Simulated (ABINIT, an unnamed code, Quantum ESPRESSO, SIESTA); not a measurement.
Code comparison for Cu3N (Pm-3m, 4 atoms in the cell)

Self-consistent single point.

```
Cu3N
1.0
    3.83607     0.00000     0.00000
    0.00000     3.83607     0.00000
    0.00000     0.00000     3.83607
Cu N
3 1
Direct
  0.00000   0.00000   0.50000
  0.50000   0.00000   0.00000
  0.00000   0.50000   0.00000
  0.00000   0.00000   0.00000
```

Shared settings, as the unnamed code writes them: kpoints.mp_grid.grid = 2 2 2; scf.occupations.method = gaussian; scf.occupations.width = 0.02 Ry. Potentials and cutoffs stand in the table.

```csv
code,model,pressure (GPa),cutoff
ABINIT,"PBE, PAW (JTH v2.0 PBE PAW)",1.23,816 eV
Quantum ESPRESSO,"PBE, SSSP 1.1.2 precision (PBE) pseudopotentials",0.20,75 Ry
unnamed code,"PBE, PAW files",1.32,default
SIESTA,"GGA PBE, numerical atomic orbitals TZP, PseudoDojo PBE standard norm-conserving potentials (rewritten from UPF to PSML)",2.16,grid 350 Ry
```

On the unnamed code's run: spin polarisation is off.

The spread over the programs that give each value: pressure within 1.96 GPa.

SIESTA uses small atom-centred bases, whose incompleteness enters pressures, forces and empty levels differently from a plane-wave cutoff. The unnamed code's pressure is given at a fixed set of plane waves, as the other plane-wave codes print theirs; with its correction for the finite basis it is 1.53 GPa (the shift of 0.21 GPa shows how far the cutoff is from converged). In the pressure, Quantum ESPRESSO (by 1.03) lies more than 1 GPa from the median of the plane-wave programs. Its potentials are norm-conserving, and convergence at 75 Ry was not tested here, so part of this may come from the cutoff.

On the base mesh (7 7 7) the same programs gave: the unnamed code pressure -1.02 GPa; Quantum ESPRESSO pressure -2.25 GPa; ABINIT pressure -1.07 GPa; SIESTA pressure -0.91 GPa.

The values differ from the base mesh's, so the mesh still matters here: the table compares the programs at equal settings.

The starting cell comes from a database of computed structures (which also holds hypothetical and non-ambient phases and stackings), without a prior relaxation at this level. Its lattice was rescaled by a random factor within 2.5 % of one.

Left out of this page: GPAW and Elk (not drawn, or without a comparable value); CP2K (on another mesh).

Keys are those of the unnamed code.
